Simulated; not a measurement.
## Lattice thermal conductivity of BAs in the zinc blende structure

Method: a three-phonon Boltzmann calculation with natural isotopes; PBEsol; third-order constants from a 54-atom supercell out to 4.4 Å, harmonic mesh 6×6×6, k mesh 12×12×12, scattering mesh 19×19×19. Dynamical quadrupoles are not included in the interpolation of the phonons between the solved wave vectors. Unless called populations, κ holds the coherence term between modes besides the Boltzmann populations.

| T (K) | κ (W/m/K) | κ, relaxation time | coherences (mean) |
|---|---|---|---|
| 200 | 3300 | 2200 | 0.016 |
| 250 | 2900 | 1900 | 0.025 |
| 300 | 2600 | 1700 | 0.033 |
| 400 | 2100 | 1300 | 0.046 |
| 500 | 1800 | 1100 | 0.054 |
| 600 | 1500 | 960 | 0.059 |
| 800 | 1200 | 740 | 0.066 |
| 1000 | 990 | 610 | 0.070 |

```
Item                                 Result
---------------------------------  --------
highest phonon frequency           21.8 THz
exponent n of κ ∝ T⁻ⁿ above 300 K      0.79
```

Four-phonon, boundary and defect scattering are left out; adding them would lower the computed value.

No phase change or melting is allowed for: the numbers belong to this structure as given.

The PAW data sets were generated under PBE and serve the other functionals too.
